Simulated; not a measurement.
Structure of liquid or glassy (it is in mid-quench) alumina (Al$_{56}$O$_{84}$) (periodic cell): The frame is taken from the quench, at a set temperature of 2175 K (mean kinetic temperature of the ramp that ends there 2342 K), run with the CHGNet potential and a short-range wall. O atoms were pushed apart under 1.9 Å during the dynamics, to hinder bonds among them. The volume is set by the preparation, not predicted. It is a model cell: composition and starting density were chosen by hand, and all elements were melted together. The stretch lasted under a few ps.

```
CELL_PARAMETERS angstrom
     11.54968     0.00000     0.00000
      0.00000    11.54968     0.00000
      0.00000     0.00000    11.54968
ATOMIC_POSITIONS crystal
  Al 0.37366 0.73864 0.87550
  Al 0.24235 0.44167 0.88842
  Al 0.10482 0.85843 0.44439
  Al 0.14903 0.25647 0.96313
  Al 0.46020 0.01957 0.00896
  Al 0.97742 0.89767 0.21167
  Al 0.31254 0.25484 0.51819
  Al 0.36199 0.32430 0.74304
  Al 0.31289 0.27980 0.26239
  Al 0.63527 0.32133 0.43041
  Al 0.75248 0.03699 0.16859
  Al 0.55668 0.22199 0.19579
  Al 0.85141 0.68850 0.62933
  Al 0.70604 0.83556 0.08574
  Al 0.13297 0.79515 0.93853
  Al 0.72652 0.48268 0.83802
  Al 0.30728 0.99953 0.33791
  Al 0.53096 0.88335 0.64102
  Al 0.83460 0.88874 0.44921
  Al 0.76663 0.60611 0.09992
  Al 0.40238 0.45331 0.08544
  Al 0.75976 0.25867 0.02971
  Al 0.69211 0.02785 0.87659
  Al 0.09018 0.47908 0.65655
  Al 0.86208 0.45734 0.50779
  Al 0.92190 0.67334 0.83932
  Al 0.96416 0.35730 0.89490
  Al 0.50494 0.69854 0.14818
  Al 0.29133 0.76631 0.33351
  Al 0.50415 0.53482 0.90403
  Al 0.02638 0.92000 0.67341
  Al 0.03031 0.62722 0.30155
  Al 0.62305 0.48924 0.22806
  Al 0.75815 0.62643 0.39262
  Al 0.58284 0.44759 0.61485
  Al 0.71425 0.25651 0.70589
  Al 0.78415 0.06683 0.64621
  Al 0.85648 0.17183 0.43253
  Al 0.33049 0.53598 0.67538
  Al 0.30288 0.03267 0.58655
  Al 0.45139 0.06727 0.74822
  Al 0.11009 0.70370 0.70146
  Al 0.99047 0.69347 0.06780
  Al 0.53629 0.08982 0.44756
  Al 0.94965 0.18371 0.17923
  Al 0.65372 0.79041 0.82476
  Al 0.52566 0.26346 0.92787
  Al 0.06590 0.39876 0.16780
  Al 0.49873 0.65063 0.46066
  Al 0.22074 0.54054 0.42814
  Al 0.18569 0.07953 0.14391
  Al 0.58289 0.86545 0.33268
  Al 0.31775 0.86635 0.10939
  Al 0.20498 0.04482 0.86163
  Al 0.03605 0.16789 0.67669
  Al 0.09119 0.31729 0.44908
  O  0.29452 0.13167 0.26555
  O  0.81801 0.21006 0.60651
  O  0.20998 0.51889 0.57741
  O  0.70373 0.12668 0.76306
  O  0.38238 0.94483 0.66187
  O  0.68481 0.92405 0.72123
  O  0.77292 0.58621 0.54353
  O  0.02729 0.05124 0.16161
  O  0.10334 0.46392 0.38212
  O  0.25988 0.76467 0.98046
  O  0.83736 0.12520 0.27062
  O  0.59292 0.30136 0.56837
  O  0.52747 0.13543 0.07869
  O  0.84460 0.92465 0.14445
  O  0.30046 0.71229 0.18608
  O  0.11671 0.44063 0.80620
  O  0.72994 0.10444 0.01600
  O  0.89702 0.50000 0.87116
  O  0.65426 0.55257 0.96284
  O  0.11414 0.80085 0.59013
  O  0.77093 0.67386 0.79140
  O  0.18719 0.28475 0.16308
  O  0.22826 0.92081 0.24146
  O  0.75048 0.32955 0.88145
  O  0.49939 0.76226 0.80341
  O  0.14378 0.26958 0.57653
  O  0.16564 0.10834 0.99727
  O  0.33399 0.16577 0.66531
  O  0.46859 0.40077 0.96996
  O  0.24973 0.92045 0.45777
  O  0.57204 0.05901 0.60359
  O  0.74890 0.55299 0.24793
  O  0.15041 0.03883 0.62773
  O  0.70977 0.78862 0.40000
  O  0.97897 0.39479 0.57841
  O  0.33156 0.00443 0.10181
  O  0.43132 0.63023 0.97989
  O  0.06001 0.66490 0.94213
  O  0.73792 0.41479 0.66292
  O  0.45315 0.33905 0.20429
  O  0.97562 0.31835 0.25584
  O  0.47186 0.85010 0.04010
  O  0.60243 0.59618 0.38064
  O  0.64639 0.93234 0.20527
  O  0.93128 0.04994 0.72404
  O  0.90248 0.25441 0.02170
  O  0.26858 0.28644 0.88021
  O  0.97364 0.90653 0.37310
  O  0.36058 0.38783 0.60328
  O  0.26140 0.67613 0.72284
  O  0.37174 0.11132 0.47877
  O  0.16369 0.89929 0.83257
  O  0.48005 0.76212 0.27432
  O  0.06513 0.22608 0.82328
  O  0.26828 0.47186 0.04396
  O  0.59816 0.53186 0.76297
  O  0.91862 0.61663 0.40742
  O  0.97880 0.61614 0.67913
  O  0.52632 0.53761 0.15431
  O  0.49027 0.83830 0.49170
  O  0.50236 0.22605 0.76572
  O  0.15884 0.70838 0.36662
  O  0.02358 0.55015 0.16805
  O  0.27263 0.34726 0.39407
  O  0.34157 0.05255 0.88827
  O  0.06512 0.83267 0.07500
  O  0.34602 0.62734 0.39642
  O  0.91579 0.73181 0.22623
  O  0.68561 0.31370 0.14743
  O  0.37037 0.48450 0.81721
  O  0.45644 0.98371 0.33027
  O  0.07605 0.38699 0.99563
  O  0.00164 0.79725 0.79070
  O  0.48159 0.57195 0.60067
  O  0.84004 0.71292 0.02206
  O  0.87925 0.84848 0.59728
  O  0.54745 0.02526 0.88805
  O  0.70901 0.88890 0.93637
  O  0.65626 0.70494 0.13272
  O  0.56170 0.18982 0.34861
  O  0.58867 0.42797 0.35927
  O  0.99960 0.15458 0.45666
  O  0.80636 0.32167 0.44406
  O  0.80185 0.02674 0.49003
```

These are PBE, scalar-relativistic without spin-orbit coupling (plane waves to 420 eV, PAW) values and carry that method's errors. Sampling: the zone centre alone; Fermi-Dirac width 0.1 eV; no spin polarisation.

Problem. What static pressure (without the ions' kinetic part) does the frame have on this sampling and cutoff?

Solution. 2.11 GPa

Problem. Give the DFT forces beside those of the CHGNet potential, and the mean absolute difference of the components.

Solution. 
```
atom     Fx     Fy     Fz  Fx CHGNet  Fy CHGNet  Fz CHGNet
----  -----  -----  -----  ---------  ---------  ---------
Al1   -1.56  -0.29   3.00      -1.78      -0.73       2.77
Al2   -1.70   1.02   5.09      -1.65       0.51       4.21
Al3    0.95  -1.11   0.52       0.95      -0.83       0.81
Al4   -0.34  -1.38   0.91      -0.35      -1.07       0.40
Al5   -3.01  -2.58   0.33      -2.56      -2.04       0.25
Al6    0.03  -1.33  -2.49      -0.02      -1.12      -2.26
Al7   -0.99   0.67   2.49      -1.01       0.20       2.09
Al8    0.59  -4.98   0.46       0.66      -4.27       0.28
Al9   -0.75   0.46  -1.57      -0.65       0.41      -1.36
Al10   3.43  -3.46  -0.36       2.99      -3.55       0.13
Al11   0.55   0.66  -0.20       0.42       0.72      -0.13
Al12   0.12   2.40   0.34       0.44       1.75       0.33
Al13  -1.06   1.16  -0.24      -1.20       1.09      -0.16
Al14   2.61   1.42  -0.18       2.37       1.23      -0.19
Al15  -4.25   3.02  -0.66      -3.87       2.47      -0.93
Al16   1.68   1.15  -0.69       1.47       1.22      -0.32
Al17   2.15   2.36   0.99       2.14       1.98       1.04
Al18  -0.38   1.24  -1.98      -0.42       1.45      -1.64
Al19   0.03  -1.81   0.10      -0.07      -1.26       0.23
Al20  -1.18   0.43  -0.73      -1.06      -0.06      -0.68
Al21   1.50   1.49   4.74       1.43       1.35       4.16
Al22  -1.38  -0.16  -1.92      -1.61      -0.08      -2.06
Al23   1.23  -0.16   0.48       0.82       0.16       0.09
Al24  -3.63  -3.02   0.66      -3.09      -2.62       1.10
Al25  -0.54  -1.17   1.01      -0.74      -1.08       0.89
Al26   0.15  -2.24   3.21       0.12      -2.31       2.80
Al27  -0.34   0.93   0.37       0.11       0.95      -0.09
Al28  -2.60  -1.06  -3.43      -1.80      -1.11      -3.63
Al29   3.11  -1.53  -3.20       2.95      -0.75      -2.22
Al30   4.54  -0.36  -2.92       3.99      -0.40      -2.80
Al31  -0.12   0.06   1.95       0.12       0.14       1.32
Al32  -2.52   0.60  -0.26      -2.02       0.64      -0.27
Al33   2.75  -5.22   6.41       3.35      -4.98       5.77
Al34  -0.91   2.19  -2.04      -0.54       1.58      -1.84
Al35   1.00   2.66   2.91       0.91       2.12       2.71
Al36  -0.04   5.56  -1.59      -0.35       5.46      -1.49
Al37   0.76  -2.76  -0.36       0.66      -2.35      -0.44
Al38  -0.08   0.24   0.65       0.40      -0.24       0.86
Al39   2.18   2.61  -2.70       1.83       2.04      -2.34
Al40  -4.43   0.16  -1.28      -4.32       0.39      -1.62
Al41  -0.56   1.92   1.55      -0.37       1.57       1.14
Al42   0.63   2.08   0.70       0.39       1.70       0.64
Al43  -1.12   0.44   4.51      -1.43       0.28       4.19
Al44  -4.07  -3.40   2.79      -3.61      -3.75       2.65
Al45   0.21   1.13   0.39      -0.03       1.00       0.31
Al46   1.39   0.30  -0.20       1.31       0.18      -0.23
Al47  -0.20  -1.19  -0.52       0.24      -1.22      -0.99
Al48   1.47   0.69  -1.73       1.20       0.42      -1.68
Al49  -3.66   1.68   0.78      -3.40       1.62       0.93
Al50   2.21   0.93  -0.60       2.08       0.59      -0.46
Al51   1.71  -0.71   1.20       1.80      -0.81       1.17
Al52  -2.97  -1.00   0.06      -2.74      -0.13       0.19
Al53  -0.30  -7.67   0.35      -0.34      -6.85       0.06
Al54  -2.68  -1.81  -0.08      -2.80      -1.40      -0.31
Al55   1.12  -0.45  -1.73       1.12      -0.29      -1.51
Al56  -3.19  -0.39  -1.52      -2.99      -0.39      -1.72
O57   -1.49   0.40   0.08      -1.44       0.86      -0.04
O58    0.72  -1.44   0.38       0.64      -1.74       0.33
O59   -1.19   1.49   0.45      -0.81       1.45       0.28
O60    0.71  -1.37   2.46       0.88      -1.18       2.36
O61    3.97  -2.02   3.71       3.85      -2.05       3.69
O62   -1.63  -3.37   0.17      -1.47      -3.08       0.25
O63   -0.55   0.27   0.69      -0.32       0.13       0.52
O64    1.57   0.74   1.30       1.38       0.65       1.20
O65   -1.16   0.92  -1.22      -1.39       1.03      -1.12
O66    5.74   0.52  -0.03       5.49       0.72       0.09
O67   -1.84   0.16  -0.56      -1.61       0.35      -0.68
O68   -1.54  -0.48   0.67      -1.44      -0.39       0.43
O69   -0.66   2.22  -0.65      -0.44       1.92      -0.01
O70   -0.89  -0.58  -1.19      -0.80      -0.52      -1.16
O71    0.86   1.91  -0.41       0.88       1.86      -0.50
O72    0.33   2.06  -3.85       0.00       2.06      -3.74
O73    0.75   0.01   0.87       0.73      -0.09       0.87
O74   -1.48  -0.26  -0.26      -1.46       0.11      -0.39
O75    2.44  -0.79   1.18       2.01      -0.83       1.25
O76   -1.56   1.89  -1.34      -1.60       1.58      -1.18
O77    0.61   1.91  -2.18       0.87       2.22      -2.04
O78   -0.20   0.33  -0.33      -0.17       0.16      -0.34
O79   -2.21  -2.17   0.59      -1.94      -2.44       0.49
O80   -1.82  -0.94   0.01      -1.83      -1.16       0.12
O81    2.85   1.65  -2.42       2.74       1.75      -2.10
O82    2.87  -0.72   1.70       2.76      -0.53       1.80
O83   -1.33   1.15  -0.98      -1.48       0.84      -0.80
O84   -0.12   1.47   1.58      -0.01       1.47       1.55
O85    3.14  -4.16  -1.97       2.77      -3.47      -1.81
O86   -0.51  -0.47  -0.54      -0.72      -0.72      -0.90
O87   -0.86  -0.74  -2.09      -0.84      -0.77      -1.97
O88    4.17   0.02  -2.01       4.06       0.14      -1.30
O89   -2.60  -0.26   1.80      -2.56      -0.38       2.03
O90    2.46   1.91   0.37       2.20       1.40       0.20
O91    1.49   1.61   0.00       1.49       1.83      -0.10
O92    0.49   4.47  -1.95       0.45       4.46      -2.03
O93   -0.84   1.79   0.41      -0.80       1.73       0.63
O94   -1.18  -2.43  -2.69      -1.16      -2.24      -2.54
O95    0.06  -0.50   1.39       0.13      -0.17       1.23
O96   -3.10  -1.16  -0.79      -2.88      -1.14      -0.64
O97    0.09  -1.48  -0.60       0.04      -1.49      -0.45
O98   -0.24   0.41   0.55      -0.31       0.19       0.59
O99    2.05   3.42   0.68       1.49       2.91       0.71
O100  -0.36   0.79  -0.09      -0.34       0.30      -0.11
O101   1.16  -1.05  -1.78       1.12      -1.10      -1.59
O102   3.20  -0.20   1.43       3.25      -0.26       1.42
O103   2.98   1.59  -1.92       2.99       1.64      -1.62
O104   1.03  -0.63   0.39       0.96      -0.75       0.34
O105   0.85  -1.25   1.90       0.95      -1.13       1.71
O106   0.61  -0.89   1.84       0.78      -0.79       1.72
O107   0.19   1.73  -2.43       0.29       1.86      -2.24
O108   0.37   2.87  -0.70       0.19       2.61      -0.51
O109   0.69   1.84   3.39       0.38       1.51       2.78
O110  -1.84   0.02  -0.49      -1.76      -0.31       0.02
O111  -1.79   0.08  -1.50      -1.72       0.06      -1.33
O112  -2.11  -2.22   1.40      -1.77      -2.19       1.09
O113  -0.29  -1.71   1.11      -0.50      -1.59       1.34
O114   1.99  -1.16   0.13       1.62      -0.92       0.00
O115  -8.02   3.05  -4.78      -7.90       3.21      -4.63
O116   2.30  -2.51   1.32       2.24      -2.42       0.92
O117  -0.20   2.82   3.84      -0.21       2.46       3.52
O118  -4.60  -0.30   1.30      -4.59      -0.26       1.16
O119   0.68  -0.05  -0.55       0.78       0.17      -0.45
O120   0.63  -1.48   0.68       0.68      -1.41       0.73
O121   5.24   0.56  -1.64       5.42       0.43      -1.45
O122  -0.76   0.39   1.14      -0.78       0.46       1.38
O123   0.92  -0.48   1.90       1.01      -0.55       1.87
O124   3.51   0.57  -0.40       3.16       0.32      -0.51
O125  -1.83  -0.16   0.64      -1.69      -0.23       0.91
O126  -0.94  -0.75  -3.02      -0.66      -0.62      -2.54
O127   4.07  -0.22   1.13       3.59      -0.46       1.22
O128  -0.37  -1.04   1.70      -0.32      -1.05       2.17
O129  -0.58  -0.28  -1.50      -0.58      -0.14      -1.29
O130  -1.07   0.27  -1.87      -1.09       0.33      -1.96
O131   1.42  -1.08  -1.68       1.23      -0.69      -1.58
O132   0.20  -2.20  -0.91       0.40      -2.37      -0.71
O133  -1.91   0.92  -2.57      -2.10       0.76      -2.24
O134   0.02  -2.48   1.04       0.08      -2.45       0.98
O135  -0.63   1.56  -0.17      -0.83       1.65      -0.04
O136   2.56   2.20  -1.00       2.39       3.10      -1.41
O137  -1.38  -2.15  -1.37      -1.10      -1.28      -1.42
O138   2.16   2.02  -0.04       1.57       2.09      -0.09
O139  -2.35   1.64  -2.36      -2.42       1.82      -2.42
O140  -1.62   1.61  -0.30      -1.53       1.27      -0.05
```
(forces in eV/Å)
Mean absolute difference 0.208 eV/Å against an r.m.s. DFT component of 1.94 eV/Å.
